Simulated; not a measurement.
# Rh under a change: biaxial strain +1.00 %, plane normal [001], relaxed out of plane

Consider Rh in the fcc (Cu type) structure (space group Fm-3m, No. 225; a = 3.832 Å; relaxed with 0.1 eV smearing). Axes: x, y, z lie along the cube axes.

One thing is altered: tensile biaxial strain of 1.00 % in the plane normal to [001], as in epitaxy on a mismatched substrate; the out-of-plane cell vector and the atoms relax.

Level of theory: PBE, PAW, cutoff 420 eV, no SOC. Γ-centred 29×29×29 mesh, Fermi–Dirac width 0.1 eV.

The volume per atom rises by 0.157 Å³ to 14.22 Å³ and the space group goes from Fm-3m (No. 225) to I4/mmm (No. 139). The shortest interatomic distance stays essentially unchanged (2.710 Å against 2.711 Å) and the energy goes up by 3.6 meV/atom. The band gap remains zero and the out-of-plane strain comes out as -0.88 %. The ratio −ε⊥/ε∥ is 0.88 and the mean in-plane stress (compression positive) is -4.0 GPa.

Final structure (turned so that z lies along the plane normal):

```xyz
1
Lattice="2.7367 0.0000 0.0000 0.0000 2.7367 0.0000 1.3684 -1.3684 1.8992" Properties=species:S:1:pos:R:3 pbc="T T T"
Rh     0.0000     0.0000     0.0000
```

Stability against distortions was not tested. The final runs are not spin-polarised.
